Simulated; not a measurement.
## O on the 1x1 (110) surface of bcc W, one in a 2x2 cell, started at the site 'hollow W-W-W'

The numbers are results of r2SCAN, at the PBE geometry (plane waves to 500 eV, PAW), not measurements.

Model: 17-atom slab, 6.6 Å thick at the start under the adsorbate (thin: gaps and levels are the slab's own), 6x6x1 mesh, Fermi-Dirac 0.1 eV, dipole correction, single point; on the structure that PBE left under its start's symmetry; no spin, no spin-orbit, no U, no dispersion correction. At the end it is bonded to 3 W. In PBE it is, or lies within 0.03 eV of, the lowest of the starts that converged; the order may differ at this level.

| Property | Result |
|---|---|
| adsorption energy against ½ O2(g) at the same level | -4.44 eV |
| work function of the top face | 4.82 eV |
| change of the work function | -0.076 eV |
| change of the step from the bottom to the top vacuum level, against the clean slab | -0.097 eV |
| height of the binding atom over the mean of the host atoms within 0.3 Å of the top one | 1.199 Å |
| nearest host atoms of the binding atom | W at 2.06 Å, W at 2.06 Å, W at 2.10 Å |
| cost | very roughly 90 core-seconds |

A negative adsorption energy means that the adsorbate is more stable on the surface than in its reference.
